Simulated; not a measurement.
**PtS, response to strain**

Base system: PtS (space group P4_2/mmc, No. 131).

```
PtS
1.0
    3.47510     0.00000     0.00000
    0.00000     3.47510     0.00000
    0.00000     0.00000     6.06727
Pt S
2 2
Cartesian
  0.00000   1.73755   0.00000
  1.73755   0.00000   3.03364
  0.00000   0.00000   1.51682
  0.00000   0.00000   4.55045
```

Cartesian axes are those of the cell as printed.

Strains are applied to the cell and any free atomic positions relax.

Calculations: DFT with PBEsol, PAW potentials and a 420 eV plane-wave cutoff, no spin-orbit coupling.

Notes on the quantities. pressure: mean of the normal stresses, compression positive.

| variant | band gap | pressure | electron mass | shortest interatomic distance |
|---|---|---|---|---|
| base | 0.52 eV | -0.1 kbar | 0.82 mₑ along c, 1.4 mₑ across (at M) | 2.306 Å |
| uniaxial strain ε_zz = −3.00 % | 0.77 eV | 66.4 kbar | 0.53 mₑ along x, 0.40 mₑ along y, 0.18 mₑ along z (off the special points) | 2.277 Å |
| uniaxial strain ε_zz = −2.40 % | 0.74 eV | 52.1 kbar | 0.52 mₑ along x, 0.32 mₑ along y, 0.23 mₑ along z (off the special points) | 2.283 Å |
| uniaxial strain ε_zz = −1.80 % | 0.69 eV | 38.3 kbar | 0.93 mₑ along z, 1.3 mₑ across (at M) | 2.289 Å |
| uniaxial strain ε_zz = −1.20 % | 0.63 eV | 25.0 kbar | 0.92 mₑ along z, 1.4 mₑ across (at M) | 2.295 Å |
| uniaxial strain ε_zz = −0.60 % | 0.58 eV | 12.3 kbar | 0.87 mₑ along z, 1.4 mₑ across (at M) | 2.300 Å |

Spin-orbit coupling, missing from the scalar runs, can matter with Pt. Masses are band curvatures over ±0.01 Å⁻¹ around the edge. Stability against distortions was not tested.
